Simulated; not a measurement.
The (0001) surface of WC-type MoN in its 1x1 cell (cut with top plane Mo, bottom plane N), outermost plane spacing 1.43 Å in the ideal cut

All values below come from PBE (plane waves to 420 eV, PAW).

Slab: 8 atoms, Mo4N4, 10.0 Å thick at the start (thin: gaps and levels are the slab's own); k 15x15x1, smearing 0.1 eV, dipole-corrected; all atoms relaxed; held to the start's symmetry, so lower structures may exist; no spin, no spin-orbit, no U.

```yaml
surface energy (mean of two unlike faces): 136 meV/Å²
surface energy before relaxation (mean of two unlike faces): 3.07 J/m²
work_function_of_the_top_face: 4.85 eV
energy_released_by_relaxation: 0.80 eV
cost: about 2.2 core-minutes (a rough figure)
```
